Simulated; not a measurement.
Here is the system:

A slab with vacuum along the third vector:

```
CELL_PARAMETERS angstrom
      2.87668     0.00000     0.00000
      0.00000     2.87668     0.00000
      0.00000     0.00000    28.50000
ATOMIC_POSITIONS crystal
  F  0.00000 0.00000 0.28513
  Li 0.50000 0.50000 0.28754
  F  0.50000 0.50000 0.35735
  Li 0.00000 0.00000 0.35693
  F  0.00000 0.00000 0.42861
  Li 0.50000 0.50000 0.42868
  F  0.50000 0.50000 0.50000
  Li 0.00000 0.00000 0.50000
  F  0.00000 0.00000 0.57139
  Li 0.50000 0.50000 0.57132
  F  0.50000 0.50000 0.64265
  Li 0.00000 0.00000 0.64307
  F  0.00000 0.00000 0.71487
  Li 0.50000 0.50000 0.71246
```

Set-up: 14 atoms, F7Li7, 12.2 Å thick at the start; mesh 9x9x1; 0.025 eV smearing; dipole correction on; single point; on the structure that PBE left under its start's symmetry; no spin, no spin-orbit, no U.

### Question
Predict the ionisation potential (bulk valence edge below the top vacuum level) from r2SCAN, at the PBE geometry run with an electronic-structure code.

### Answer
8.28 eV

### Question
What surface energy (mean of both faces) does r2SCAN, at the PBE geometry give?

### Answer
0.46 J/m²

### Question
Give the electron affinity (the ionisation potential less the bulk band gap) at the level r2SCAN, at the PBE geometry.

### Answer
-1.51 eV
